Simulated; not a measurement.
**CaO (Fm-3m, No. 225, 8 atoms in the cell; start mp-1079707): band gap by level of theory**

No measured value is used here. The gaps are indirect, from Γ to X of the primitive rocksalt cell.

```
level (code)              value (eV)  cell (Å³/atom)
---------------------  -------------  --------------
LDA                       ?           13.04
PBEsol                 3.54           13.54
r²SCAN                 4.20           13.78
r²SCAN+rVV10           4.16           13.66
```

Task: Complete the blanks.

Result: 
- LDA, value (eV): 3.45

Computed values are for a static lattice.  Each level is taken at its own relaxed cell. Cutoffs differ between the levels. The program's density-functional and Hartree–Fock values are scalar-relativistic unless marked +SOC, with PAW data made under PBE.

A start named mp-… is a Materials Project structure, which need not be a measured phase.
